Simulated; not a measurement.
```xyz
24
Lattice="0.0567 5.2031 5.2370 -0.0603 -5.1498 5.1840 5.2886 -5.1155 -0.0284" Properties=species:S:1:pos:R:3 pbc="T T T"
Hf     0.1813    -3.7941     6.4152
Hf     0.2418     1.5829     6.5373
Hf     5.0465    -6.5475     3.8083
Y      5.2005    -1.3306     3.8713
Y      2.6166     1.4002     3.7869
Hf     2.4820    -3.7122     3.8725
Hf     2.8233    -1.2878     6.4404
Hf     2.6979    -6.5770     6.3457
O      1.8943    -4.8923     7.1064
O      1.8291     0.3649     7.2124
O      3.3136    -5.5161     4.5419
O      3.3958    -0.3374     4.7553
F      0.6388     0.3482     4.6460
O      0.7145    -4.6557     4.5867
O      4.5426    -5.3834     2.0503
F      4.5019    -5.3283     7.0837
O      4.0163    -2.6328     7.7316
O      3.7982    -2.6504     2.5093
O      1.4377     2.7356     5.2599
O      1.4288    -2.2446     5.0886
O      4.0929    -7.8210     5.1509
O      4.0267    -2.8796     5.1959
O      1.2277    -2.4134     7.6308
O      1.2125    -2.3528     2.5572
```

The mixing enthalpy is taken against the end members in the polar orthorhombic (Pca2_1) type (which need not be the stable form of HfO2 and YFO), relaxed in the same cell and mesh.

Values marked by level come from PBE (plane waves to 420 eV, PAW); PBE with spin-orbit coupling (plane waves to 420 eV, PAW). Geometries and values that name no level are of the first. Values not marked SOC have no spin–orbit coupling; PBE gaps are too small against experiment. Its k-point mesh 4×4×4, Fermi–Dirac width 0.01 eV.

**Question.** Give the composition and order of this alloy cell, and its volume, bond lengths, mixing enthalpy and gap.

**Answer.** A 24-atom cell of (Hf,Y)(O,F)O started in the polar orthorhombic (Pca2_1) structure, site fractions Hf 0.750, Y 0.250, O 0.750, F 0.250, short-range order -0.17 in the first shell of the mixed sites (0 is random, a negative value favours unlike neighbours), space group P1 at the end.
| Property | Value |
|---|---|
| volume per atom | 12.02 Å³ |
| Hf–O bonds | 2.169 Å on average, from 2.016 to 2.437 (38) |
| O–Y bonds | 2.286 Å on average, from 2.136 to 2.414 (12) |
| F–Hf bonds | 2.225 Å on average, from 2.145 to 2.315 (4) |
| F–Y bonds | 2.385 Å on average, from 2.371 to 2.399 (2) |
| mixing enthalpy per site of the first mixed sublattice | 154 meV |
| departure of the mean lattice parameter from Vegard's line | under 0.15 %, inside the noise of the relaxations |
| PBE gap over the mesh and listed points off it | 4.39 eV |
| PBE+SOC gap over the mesh and listed points off it | 4.38 eV |
